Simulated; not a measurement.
Bond-angle distributions (per cent of the angles at each element, bins of 10°) of a relaxed model of amorphous Si64 at 2.30 g/cm³. These are PBE, scalar-relativistic without spin-orbit coupling (plane waves to 420 eV, PAW) values and carry that method's errors.

The cell was made by melting and quenching with the CHGNet potential and then relaxed with DFT. The hot cell started wider than the set density and was brought back towards it in steps. It is the lowest in DFT energy of 2 quenches. It is a model cell: composition and starting density were chosen by hand, and all elements were melted together. No dispersion term was used. A short ab initio anneal came between quench and relaxation. Its density started from a set value of 2.29 and ended at 2.30 g/cm³. The simulated quench (nominally 58 K/ps over its main leg) is rapid and tends to freeze in more defects than a deposited or slowly cooled glass has. Values belong to this one cell and scatter from quench to quench. Volume and shape were free in the relaxation. On a 2×2×2 Γ-centred mesh force components of up to 0.17 eV/Å stay, since the relaxation ran on one k-point at (1/4, 1/4, 1/4).

Neighbours within Si-Si 2.68 Å count as bonded.

```
angle (°)  at Si
---------  -----
50-60          0
60-70          0
70-80          2
80-90          6
90-100        22
100-110       27
110-120       25
120-130       11
130-140        4
140-150        3
150-160        0
160-170        0
170-180        0
```

They go with these counts of neighbours within the cut-offs, cation contacts included: Si mean 4.0, most often 4.
